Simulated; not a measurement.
Subject: the energy of one form of LiF over another. The value is E(A) − E(B), in meV per atom.

A: LiF (P6₃/mmc), 4 atoms in the cell; this is a structure built by hand that this text hasn't matched to a measured one, k-point mesh 12×12×8 on the run's own vectors.
```
CELL_PARAMETERS angstrom
      3.32832     0.00000     0.00000
     -1.66416     2.88241     0.00000
      0.00000     0.00000     4.09793
ATOMIC_POSITIONS crystal
  Li 0.33333 0.66667 0.75000
  F  0.66667 0.33333 0.75000
  F  0.33333 0.66667 0.25000
  Li 0.66667 0.33333 0.25000
```

B: LiF (zinc blende, F-43m), 2 atoms in the cell; this is a structure built by hand that this text hasn't matched to a measured one, k-point mesh 14×14×14 on the run's own vectors.
```yaml
crystal:
  lattice:
    - [0.00000, 2.18189, 2.18189]
    - [2.18189, 0.00000, 2.18189]
    - [2.18189, 2.18189, 0.00000]
  atoms:
    - { symbol: Li, position: [0.00000, 0.00000, 0.00000] }
    - { symbol: F, position: [0.25000, 0.25000, 0.25000] }
```

All numbers come from an electronic-structure code, plane waves with PAW, the program's default PAW set, cutoff 420 eV. The structures are at rest with PBE; other levels are single points on them. HSE06 runs on coarser k-point meshes, mended by the PBE difference between the two meshes. Neutral cells; Fermi-Dirac smearing of at most 0.05 eV in the solids, energies taken to zero width. The lattices are those relaxed with PBE, so at other levels the solids can be strained, which adds to the spread. A dispersion term (D3(BJ), or D4 for r2SCAN) was computed beside these levels and is taken off wherever the name lacks it. No zero-point or thermal terms.

**Question.** Give the value at the level HSE06.

**Answer.** -8 meV/atom for A less B, so LiF (P6₃/mmc) (A) lies lower.

**Question.** List the value at the remaining levels and say how far they part.

**Answer.** 
```tsv
Functional	value (meV/atom)	less HSE06
PBE	-6	2
```

The levels span only 2 meV/atom, too little to tell them apart.
